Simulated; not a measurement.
Consider Yb in the fcc (Cu type) structure (space group Fm-3m, No. 225; a = 5.202 Å).

Method: r2SCAN, PAW, 500 eV (no spin-orbit coupling).

For the base, relaxed with spin polarisation from a starting moment of 1 μB:

The lattice parameter a is 5.202 Å.

Perturbation: spin polarisation is switched off from the start and the cell is relaxed again.

### Question
Estimate the effect on the energy relative to the base and lattice parameter a.

### Answer
The energy is the same, and the lattice parameter a remains 5.202 Å: the base lost its starting moment during relaxation, so both end in the same non-magnetic state.

The state of the 4f shell was not checked for lower solutions. Whether these cells are dynamically stable was not tested. Starting moments died away, wholly or in part, for the base; another magnetic solution may exist. The final runs are not spin-polarised.
